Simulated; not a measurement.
A structure of (Si,Ti)3N4 alloy cell Ti3N8Si3 (spinel nitride start) off equilibrium:

```yaml
crystal:
  lattice:
    - [-0.00250, -4.09019, -4.09019]
    - [0.00000, -4.08203, 4.08203]
    - [-8.15413, -0.00250, -0.00250]
  atoms:
    - { symbol: Si, position: [0.25000, 0.50055, 0.37500] }
    - { symbol: Ti, position: [0.75000, 0.00172, 0.87500] }
    - { symbol: Ti, position: [0.75000, 0.48540, 0.37500] }
    - { symbol: Si, position: [0.25000, 0.99117, 0.87500] }
    - { symbol: Ti, position: [0.99113, 0.25202, 0.12556] }
    - { symbol: Si, position: [0.49614, 0.76043, 0.61226] }
    - { symbol: Si, position: [0.00386, 0.76043, 0.13774] }
    - { symbol: Ti, position: [0.50887, 0.25202, 0.62444] }
    - { symbol: Ti, position: [0.48791, 0.51230, 0.00208] }
    - { symbol: Si, position: [0.00874, 0.99015, 0.50024] }
    - { symbol: Ti, position: [0.01209, 0.51230, 0.74792] }
    - { symbol: Si, position: [0.49126, 0.99015, 0.24976] }
    - { symbol: N, position: [0.01837, 0.22875, 0.87711] }
    - { symbol: N, position: [0.48757, 0.74232, 0.38297] }
    - { symbol: N, position: [0.77131, 0.51902, 0.12710] }
    - { symbol: N, position: [0.25335, 0.98457, 0.63572] }
    - { symbol: N, position: [0.27642, 0.51378, 0.59989] }
    - { symbol: N, position: [0.75333, 0.98443, 0.13259] }
    - { symbol: N, position: [0.48163, 0.22875, 0.87289] }
    - { symbol: N, position: [0.01243, 0.74232, 0.36703] }
    - { symbol: N, position: [0.01616, 0.76966, 0.90333] }
    - { symbol: N, position: [0.48511, 0.25316, 0.36586] }
    - { symbol: N, position: [0.22358, 0.51378, 0.15011] }
    - { symbol: N, position: [0.74667, 0.98443, 0.61741] }
    - { symbol: N, position: [0.72869, 0.51902, 0.62290] }
    - { symbol: N, position: [0.24665, 0.98457, 0.11428] }
    - { symbol: N, position: [0.48384, 0.76966, 0.84667] }
    - { symbol: N, position: [0.01489, 0.25316, 0.38414] }
```

The numbers are results of PBE (plane waves to 420 eV, PAW), not measurements. Scalar-relativistic, without spin–orbit coupling; the runs are not spin-polarised. Its k-point mesh 4×4×3, Fermi–Dirac width 0.01 eV.

### Question
What forces act on the atoms (eV/Å, in the order given), and what is the pressure?

### Answer
```tsv
atom	Fx	Fy	Fz
Si1	0.000	-0.098	0.098
Ti2	0.000	0.400	-0.400
Ti3	0.000	-0.557	0.557
Si4	0.000	-0.118	0.118
Ti5	0.106	-0.316	-0.737
Si6	-0.144	0.243	-0.081
Si7	0.144	0.081	-0.243
Ti8	-0.106	0.737	0.316
Ti9	0.088	0.095	-0.030
Si10	0.085	-0.001	-0.031
Ti11	-0.088	0.030	-0.095
Si12	-0.085	0.031	0.001
N13	-0.217	0.262	0.142
N14	0.027	-0.075	-0.077
N15	-0.383	0.096	-0.292
N16	0.105	-0.278	0.098
N17	-0.081	0.266	0.277
N18	0.317	-0.493	0.169
N19	0.217	-0.142	-0.262
N20	-0.027	0.077	0.075
N21	0.282	0.323	-0.054
N22	-0.464	-0.487	-0.122
N23	0.081	-0.277	-0.266
N24	-0.317	-0.169	0.493
N25	0.383	0.292	-0.096
N26	-0.105	-0.098	0.278
N27	-0.282	0.054	-0.323
N28	0.464	0.122	0.487
```

Pressure: -0.37 GPa.
